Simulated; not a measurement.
# A short convergence ladder for YN (Fm-3m, 2 atoms in the cell)

```xyz
2
Lattice="0.0000 2.4278 2.4278 2.4278 0.0000 2.4278 2.4278 2.4278 0.0000" Properties=species:S:1:pos:R:3 pbc="T T T"
Y      0.0000     0.0000     0.0000
N      2.4278     2.4278     2.4278
```

Base method: PBE (plane waves, PAW).

Base settings: basis.ecutwfc = 420 eV; kpoints.mp_grid.grid = 9 9 9; hamiltonian.xc = pbe; hamiltonian.pseudopotentials = {kind: paw} (the program's default PAW files); scf.occupations.method = fermi_dirac; scf.occupations.width = 0.01 eV.

The count of work is k-points × plane waves × bands × iterations; it is no time. Core times come from one kind of shared machine, to one figure; runs under 30 s give none.

**The size of the supercell around a displaced atom**

On YN (Fm-3m, 4 atoms in the cell), and larger cells.

Steps: 2 x 1 x 1 supercell, one Y atom moved by 0.02 angstrom along z; 2 x 2 x 1 supercell, one Y atom moved by 0.02 angstrom along z; and so on, with the mesh thinned in proportion.

Only quantities that move along the ladder and can be compared are tabulated.

```tsv
atoms	largest change of a force by the displacement (eV/Å)	count of work / last	core time / last (rough)
4	0.2023	0.16	–
8	0.2608	0.22	–
16	0.2507	0.23	–
24	0.2572	1.1	0.7
36	0.2617	1.0	0.9
54	0.2601	1.0	1
```

Smallest size that holds the largest change of a force by the displacement within 0.005 eV/Å of the last step, with all finer ones: 24; the step before is off by 0.0094 eV/Å.

On the base run: the starting cell has typed, rounded lattice constants, without a prior relaxation at this level. Its lattice was rescaled by up to half a per cent. In the base run, with a pressure of about 5 GPa the cell is away from its equilibrium volume at this level.

Keys are those of the program.
